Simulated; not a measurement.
A calculation on SiS₂ (I-42d, No. 122, 6 atoms in the cell; start mp-7583; a measured phase of this formula has another space group) returned lattice constant a 5.470 Å, lattice parameter c 8.724 Å, equilibrium volume per atom 21.75 Å³/atom.

Q: Which level of theory produced these numbers?
A. r²SCAN-D4
B. PBE-D4
C. LDA
D. r²SCAN

A: A, r²SCAN-D4

The others give: r²SCAN 5.558 Å, 8.689 Å, 22.36 Å³/atom; PBE-D4 5.396 Å, 8.766 Å, 21.27 Å³/atom; LDA 5.373 Å, 8.614 Å, 20.72 Å³/atom.

Unless a cell is named, each level is at its own relaxed cell (LDA 20.72, PBE-D4 21.27, r²SCAN 22.36, r²SCAN-D4 21.75 Å³/atom).

Caveats: the relaxation could not lower the start's symmetry, so the cell can be a saddle point above a distorted one (r²SCAN, PBE-D4, LDA, r²SCAN-D4). The program's density-functional and Hartree–Fock values are scalar-relativistic unless marked +SOC, with PAW data made under PBE.

A start named mp-… is a Materials Project structure, which need not be a measured phase.
